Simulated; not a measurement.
Subject: the energy of the reaction as written. Reaction: cell B → cell A. The sign is products less reactants.

Cell A: a layer of TaS2 (CdI2 type, P-3m1), 3 atoms, hexagonal cell of 3.33 Å (9.6 Å²), symmetry P-3m1 within 0.02 Å, 3.1 Å thick under 16 Å of vacuum, in-plane vectors held at the crystal's; planes from bottom to top: S | Ta | S; all atoms within 0.5 Å of the crystal's sites, in a cell too small to show a reconstruction; spin state with PBE: no moments, k-point mesh 10×10×1.
```yaml
crystal:
  lattice:
    - [3.32849, 0.00000, 0.00000]
    - [-1.66425, 2.88256, 0.00000]
    - [0.00000, 0.00000, 18.84476]
  atoms:
    - { symbol: S, position: [0.66667, 0.33333, 0.41786] }
    - { symbol: Ta, position: [0.00000, 0.00000, 0.50000] }
    - { symbol: S, position: [0.33333, 0.66667, 0.58214] }
```

Cell B: a layer of TaS2 (P6₃/mmc), 3 atoms, hexagonal cell of 3.30 Å (9.4 Å²), symmetry P-6m2 within 0.02 Å, 3.1 Å thick under 16 Å of vacuum, in-plane vectors held at the crystal's; planes from bottom to top: S | Ta | S; all atoms within 0.5 Å of the crystal's sites, in a cell too small to show a reconstruction; spin state with PBE: no moments, k-point mesh 10×10×1.
```yaml
crystal:
  lattice:
    - [3.30075, 0.00000, 0.00000]
    - [-1.65037, 2.85853, 0.00000]
    - [0.00000, 0.00000, 19.02326]
  atoms:
    - { symbol: S, position: [0.66667, 0.33333, 0.41742] }
    - { symbol: Ta, position: [0.00000, 0.00000, 0.50000] }
    - { symbol: S, position: [0.66667, 0.33333, 0.58258] }
```

Computed with an electronic-structure code (plane waves, PAW), the program's default PAW set, cutoff 420 eV. The structures are at rest with PBE+D3(BJ), within the held lattices; other levels are single points on them. Neutral cells; Fermi-Dirac smearing of at most 0.05 eV in the solids, energies taken to zero width. The lattices are those relaxed with PBE+D3(BJ), so at other levels the solids can be strained, which adds to the spread. A dispersion term (D3(BJ), or D4 for r2SCAN) was computed beside these levels and is taken off wherever the name lacks it. Nuclei at rest; no vibrational terms. The runs are scalar-relativistic, without spin-orbit coupling.

**Question.** Predict the value from PBE+D3(BJ).

**Answer.** 0.07 eV, for cell B → cell A.

**Question.** List the value at the remaining levels and say how far they part.

**Answer.** 
| Level | value (eV) | less PBE+D3(BJ) |
|---|---|---|
| PBE | 0.06 | -0.01 |

The levels shown span only 0.01 eV, too little to tell them apart.

The program is a quantum-chemistry and plane-wave code.
